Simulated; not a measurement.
Ge: pressure series

Base system: Ge in the diamond structure (space group Fd-3m, No. 227; a = 5.676 Å).

Cell and atoms are relaxed at each pressure.

Computed with PBEsol (plane waves to 420 eV, PAW, no spin-orbit coupling).

Candidates:
(a) pressure 15 GPa
(b) pressure 9 GPa
(c) pressure 0.9 GPa

Base values:

The band gap is zero.

Question: Order them by band gap, highest first.

Answer: (b) pressure 9 GPa (0.33 eV), (a) pressure 15 GPa (0.25 eV), (c) pressure 0.9 GPa (zero)

Load acts through the strain it causes; cell and atoms are relaxed under it. Whether these cells are dynamically stable was not tested. Measured, Ge leaves this structure (for the β-tin structure) near 10.6 GPa (room temperature; as listed in arXiv:1906.07825). Gaps under 0.05 eV, about the width of the smearing, are given as zero. The zero or small gap of Ge can change with the level of theory.

The program is an electronic-structure code.
